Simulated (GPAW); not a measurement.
**Quick settings and what they miss: MnAs (P6_3/mmc, 4 atoms in the cell)**

Self-consistent single point.

```
CELL_PARAMETERS angstrom
      3.71001     0.00000     0.00000
     -1.85500     3.21296     0.00000
      0.00000     0.00000     5.65907
ATOMIC_POSITIONS crystal
  Mn 0.00000 0.00000 0.00000
  Mn 0.00000 0.00000 0.50000
  As 0.66667 0.33333 0.75000
  As 0.33333 0.66667 0.25000
```
Moments meant for the start (each program seeds them in its own way; μB, in the order of the atoms Mn Mn As As): 4.0 4.0 0.0 0.0.

Level of theory: PBE, GPAW PAW datasets PBE (gpaw-data 1.0.1) (plane waves; GPAW).

Base settings: spinpol = true; mode = pw; ecut = 800 eV; xc = PBE; kpts = 5 5 3; mesh shift (steps) = 0 0 0; occupations.name = fermi-dirac; occupations.width = 0.1 eV; nbands = -8; convergence.density = 1e-05 e/electron; symmetry.symmorphic = false; symmetry.tolerance = 0.0005.

Tight run (finer mesh or higher cutoff; not a proven limit): ecut: 800 eV → 1120 eV; kpts: 5 5 3 → 7 7 5; convergence.density: 1e-05 e/electron → 3e-07 e/electron; convergence.energy: default → 3e-11 eV/electron; convergence.eigenstates: default → 3e-15. It gave Fermi level (on the code's own zero) 7.94 eV; pressure -3.17 GPa; size of the cell's spin moment 6.15 μB; site moments (μB, in the program's spheres or projections) Mn 3.07, Mn 3.07, As -0.10, As -0.10.

Quick runs, as changes from the base:
- A: the base itself
- B: ecut: 800 eV → 400 eV; kpts: 5 5 3 → 4 4 4; occupations.width: 0.1 eV → 0.136 eV

Energies are extrapolated to zero smearing width, which holds to low order in the width alone.

The count of work is k-points × plane waves × bands × iterations; it is no time. 

The starting cell comes from a database of computed structures (which also holds hypothetical and non-ambient phases and stackings), without a prior relaxation at this level. Its lattice was rescaled by a random factor within 2.5 % of one. The magnetic order is the one reached from the typed start; others were not searched systematically. Without a gap this mesh is coarse (it stands for a supercell whose shortest vector is 17 Å).

| run | energy less tight (meV/atom) | size of the net moment less tight (μB/atom) | count of work / tight |
|---|---|---|---|
| A | 6.2 | 0.03 | 0.16 |
| B | 10.8 | -0.02 | 0.058 |

Among the runs at the tight run's level, the energy misses run from 6.2 to 10.8 meV/atom.

Left out of this page: 3 runs of the series outside the window shown, repeating another row's setting, or not comparable; 1 run of the series failed or unconverged.
